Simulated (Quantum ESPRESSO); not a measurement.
**Worked example: self-consistent single point of BN (F-43m, 2 atoms in the cell) in Quantum ESPRESSO**

Method of the run: PBE, PseudoDojo standard norm-conserving (PBE) pseudopotentials (plane waves; Quantum ESPRESSO).

Input:

```fortran
&control
   calculation = 'scf',
   prefix = 'scf',
   outdir = './work',
   pseudo_dir = './',
   tprnfor = .true.,
   tstress = .true.,
/
&system
   ibrav = 0,
   nat = 2,
   ntyp = 2,
   ecutwfc = 85,
   occupations = 'fixed',
   nbnd = 8,
/
&electrons
   conv_thr = 1e-10,
   mixing_beta = 0.7,
/
ATOMIC_SPECIES
B     10.8100  B.upf
N     14.0070  N.upf
ATOMIC_POSITIONS alat
B     0.0000000000    0.0000000000    0.0000000000
N     1.0606601718    1.0606601718    1.0606601718
K_POINTS automatic
10 10 10  0 0 0
CELL_PARAMETERS bohr
   0.0000000000     3.4760945145     3.4760945145
   3.4760945145     0.0000000000     3.4760945145
   3.4760945145     3.4760945145     0.0000000000
```

Output (repeated stretches shortened):

```
     Message from routine setup:
     using ibrav=0 with symmetry is DISCOURAGED, use correct ibrav instead
     G-vector sticks info
     --------------------
     sticks:   dense  smooth     PW     G-vecs:    dense   smooth      PW
     Sum         571     571    187                 8873     8873    1639

     bravais-lattice index     =            0
     lattice parameter (alat)  =       4.9159  a.u.
     unit-cell volume          =      84.0049 (a.u.)^3
     number of atoms/cell      =            2
     number of atomic types    =            2
     number of electrons       =         8.00
     number of Kohn-Sham states=            8
     kinetic-energy cutoff     =      85.0000  Ry
     charge density cutoff     =     340.0000  Ry
     scf convergence threshold =      1.0E-10
     mixing beta               =       0.7000
     number of iterations used =            8  plain     mixing
     Exchange-correlation= PBE
                           (   1   4   3   4   0   0   0)

     crystal axes: (cart. coord. in units of alat)
               a(1) = (   0.000000   0.707107   0.707107 )
               a(2) = (   0.707107   0.000000   0.707107 )
               a(3) = (   0.707107   0.707107   0.000000 )

     reciprocal axes: (cart. coord. in units 2 pi/alat)
               b(1) = ( -0.707107  0.707107  0.707107 )
               b(2) = (  0.707107 -0.707107  0.707107 )
               b(3) = (  0.707107  0.707107 -0.707107 )

     ./B.upf
     Pseudo is Norm-conserving + core correction, Zval =  3.0
     Using radial grid of 1534 points,  4 beta functions with:

     ./N.upf
     Pseudo is Norm-conserving + core correction, Zval =  5.0
     Using radial grid of 1058 points,  4 beta functions with:

     atomic species   valence    mass     pseudopotential
     B                 3.00    10.81000     B ( 1.00)
     N                 5.00    14.00700     N ( 1.00)

     24 Sym. Ops. (no inversion) found

   Cartesian axes

     site n.     atom                  positions (alat units)
         1        B      tau(   1) = (   0.0000000   0.0000000   0.0000000  )
         2        N      tau(   2) = (   1.0606602   1.0606602   1.0606602  )

     number of k points=    47
                       cart. coord. in units 2pi/alat
        k(    1) = (   0.0000000   0.0000000   0.0000000), wk =   0.0020000
        k(    2) = (   0.0707107   0.0707107  -0.0707107), wk =   0.0160000
        k(    3) = (   0.1414214   0.1414214  -0.1414214), wk =   0.0160000
   [... 44 lines left out ...]

     Dense  grid:     8873 G-vectors     FFT dimensions: (  30,  30,  30)

     Initial potential from superposition of free atoms

     starting charge       7.9997, renormalised to       8.0000

     Self-consistent Calculation

     iteration #  1     ecut=    85.00 Ry     beta= 0.70
     Davidson diagonalization with overlap
     ethr =  1.00E-02,  avg # of iterations =  3.1

     total energy              =     -26.74240538 Ry
     estimated scf accuracy    <       0.20342162 Ry

     iteration #  2     ecut=    85.00 Ry     beta= 0.70
     Davidson diagonalization with overlap
     ethr =  2.54E-03,  avg # of iterations =  2.0

     total energy              =     -26.78447562 Ry
     estimated scf accuracy    <       0.08895743 Ry

     iteration #  3     ecut=    85.00 Ry     beta= 0.70
     Davidson diagonalization with overlap
     ethr =  1.11E-03,  avg # of iterations =  1.0

     total energy              =     -26.80302959 Ry
     estimated scf accuracy    <       0.00144852 Ry

   [... 3 blocks of this kind left out ...]

     iteration #  7     ecut=    85.00 Ry     beta= 0.70
     Davidson diagonalization with overlap
     ethr =  4.41E-10,  avg # of iterations =  1.6

     total energy              =     -26.80332605 Ry
     estimated scf accuracy    <          1.2E-10 Ry

     iteration #  8     ecut=    85.00 Ry     beta= 0.70
     Davidson diagonalization with overlap
     ethr =  1.55E-12,  avg # of iterations =  3.6

     End of self-consistent calculation

          k = 0.0000 0.0000 0.0000 (  1139 PWs)   bands (ev):

    -9.2935  10.3338  10.3338  10.3338  18.9545  18.9545  18.9545  19.8559

          k = 0.0707 0.0707-0.0707 (  1118 PWs)   bands (ev):

    -9.0608   9.1103  10.0942  10.0942  19.1029  19.3152  19.3152  20.7252

   [... 45 blocks of this kind left out ...]

     highest occupied, lowest unoccupied level (ev):    10.3338   14.8005

!    total energy              =     -26.80332605 Ry
     estimated scf accuracy    <          6.0E-11 Ry

     The total energy is the sum of the following terms:
     one-electron contribution =       4.06204195 Ry
     hartree contribution      =       3.68350397 Ry
     xc contribution           =      -8.66588909 Ry
     ewald contribution        =     -25.88298288 Ry

     convergence has been achieved in   8 iterations

     Forces acting on atoms (cartesian axes, Ry/au):

     atom    1 type  1   force =     0.00000000    0.00000000    0.00000000
     atom    2 type  2   force =     0.00000000    0.00000000   -0.00000000

     Total force =     0.000000     Total SCF correction =     0.000000

          total   stress  (Ry/bohr**3)                   (kbar)     P=     -155.25
  -0.00105537  -0.00000000  -0.00000000         -155.25       -0.00       -0.00
  -0.00000000  -0.00105537  -0.00000000           -0.00     -155.25       -0.00
   0.00000000  -0.00000000  -0.00105537            0.00       -0.00     -155.25

   JOB DONE.
```

The run converged in 8 iterations.

The starting cell comes from a database of computed structures (which also holds hypothetical and non-ambient phases and stackings), without a prior relaxation at this level. Its lattice was rescaled by a random factor within 2.5 % of one. With a pressure of about -16 GPa the cell is away from its equilibrium volume at this level.
